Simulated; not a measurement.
Given:

```
BaTe
1.0
    0.00000     3.53221     3.44391
    3.53221     0.00000     3.44391
    3.53221     3.53221     0.00000
Ba Te
1 1
Cartesian
  0.00000   0.00000   0.00000
  3.53221   3.53221   3.44391
```

No spin polarisation.

Calculations: DFT with PBE, PAW potentials and a 420 eV plane-wave cutoff, no spin-orbit coupling. Γ-centred 8×8×8 mesh, Fermi–Dirac width 0.05 eV.

Problem. What is the computed valence-band top at Γ (three highest levels, from the VBM)?

Solution. 0.00, -0.06, -0.06 eV.

Problem. Estimate the electron mass.

Solution. 1.3 mₑ along k, 0.28 mₑ across (at X).

Spin-orbit coupling, missing from the scalar runs, can matter with Te. The levels and masses belong to the bands next to the band gap. The cells carry an imposed strain or load. Masses are band curvatures over ±0.01 Å⁻¹ around the edge. Along k means along the line from Γ to the band edge. No phonon test of stability was made. The cell was made from BaTe in the rock salt structure (space group Fm-3m, No. 225) by this change: uniaxial strain ε_zz = −2.50 %.
